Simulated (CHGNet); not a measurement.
## Antifluorite K2O

Method: the machine-learned potential CHGNet-r²SCAN (trained on r²SCAN data).

Cell: relaxed at this level.

```yaml
lattice_constant_a: 6.374 Å
volume_per_atom: 21.58 Å³/atom
```

Measured, for comparison: lattice constant a 6.440 Å, equilibrium volume per atom 22.26 Å³/atom (temperature not stated, no zero-point or thermal correction; as tabulated in Syrotyuk et al. (2015), arXiv:1510.06546). Computed (rounded) less measured: lattice constant a -1.0 %, equilibrium volume per atom -3.1 %. A static lattice is as a rule a little smaller and stiffer than an uncorrected measurement, which narrows the difference in the lattice constant a and would widen misses of the other sign.

A machine-learned potential is trained on density-functional data: it inherits that level's misses and adds fitting errors of its own.

Note: the model gives imaginary modes for this phase (in the spectrum interpolated from a supercell).
